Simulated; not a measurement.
Consider MoS2 in the 2H-MoS2 type structure (space group P6_3/mmc, No. 194; a = 3.109 Å, c = 11.709 Å; layered, stacked along the Cartesian z axis).

It is then changed as follows: W takes the place of Mo on all its sites, then cell and atoms are relaxed.

Levels (PAW, earlier PAW set): PBEsol-D3(BJ) (420 eV, no spin-orbit coupling); r2SCAN (500 eV, without spin-orbit coupling); HSE06 (420 eV, without spin-orbit coupling); PBEsol+SOC (420 eV, with spin-orbit coupling).

One geometry, relaxed with PBEsol-D3(BJ), under each level:

The valence-band top lists the three highest levels at Γ (Kramers pairs under SOC), from the VBM.

```tsv
level	band gap	lowest conduction level above the VBM at special points	valence-band top at Γ	electron mass	hole mass
PBEsol-D3(BJ)	0.66 eV	K 1.26 eV; H 1.26 eV; A 2.19 eV; Γ 2.20 eV	0.00, -1.26, -1.60 eV	0.39 mₑ along c, 0.46 mₑ across (off the special points)	0.96 mₑ along c, 0.46 mₑ across (at Γ)
r2SCAN	0.81 eV	K 1.37 eV; H 1.37 eV; A 2.34 eV; Γ 2.31 eV	–	–	–
HSE06	1.19 eV	K 1.74 eV; H 1.74 eV; A 2.86 eV; Γ 2.81 eV	–	–	–
PBEsol+SOC	0.62 eV	K 1.13 eV; H 1.19 eV; A 2.11 eV; Γ 2.05 eV	0.00, -1.29, -1.56 eV	0.40 mₑ along c, 0.46 mₑ across (off the special points)	0.94 mₑ along c, 0.46 mₑ across (at Γ)
```

Single points use the geometry relaxed with PBEsol-D3(BJ). HSE06 was sampled on its mesh, a few special points and the semilocal edge points, so its gap is an upper bound. The spin-orbit shifts are approximate. Spin-orbit coupling, missing from the scalar runs, can matter with W. Effective masses come from finite differences of ±0.01 Å⁻¹. No phonon test of stability was made.
